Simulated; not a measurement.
Results of PBE (plane waves, PAW) for antifluorite K2O.

Settings: plane-wave cutoff 520 eV, 10×10×10 k mesh, Fermi–Dirac smearing 0.01 eV, scalar-relativistic PAW data made under PBE.

The cell is scaled about its equilibrium volume:

```json
[
 {"V (Å³/atom)": "21.295", "P (GPa)": "1.92", "direct gap at Γ (eV)": "2.460", "smallest gap on the k mesh (eV)": "1.933"},
 {"V (Å³/atom)": "21.748", "P (GPa)": "1.21", "direct gap at Γ (eV)": "2.356", "smallest gap on the k mesh (eV)": "1.859"},
 {"V (Å³/atom)": "22.202", "P (GPa)": "0.57", "direct gap at Γ (eV)": "2.257", "smallest gap on the k mesh (eV)": "1.789"},
 {"V (Å³/atom)": "22.655", "P (GPa)": "0.00", "direct gap at Γ (eV)": "2.163", "smallest gap on the k mesh (eV)": "1.722"},
 {"V (Å³/atom)": "23.108", "P (GPa)": "-0.51", "direct gap at Γ (eV)": "2.073", "smallest gap on the k mesh (eV)": "1.658"},
 {"V (Å³/atom)": "23.561", "P (GPa)": "-0.97", "direct gap at Γ (eV)": "1.987", "smallest gap on the k mesh (eV)": "1.596"},
 {"V (Å³/atom)": "24.014", "P (GPa)": "-1.38", "direct gap at Γ (eV)": "1.906", "smallest gap on the k mesh (eV)": "1.537"}
]
```

The fundamental gap (1.72 eV at the equilibrium volume, with added k points) lies elsewhere than Γ–Γ.
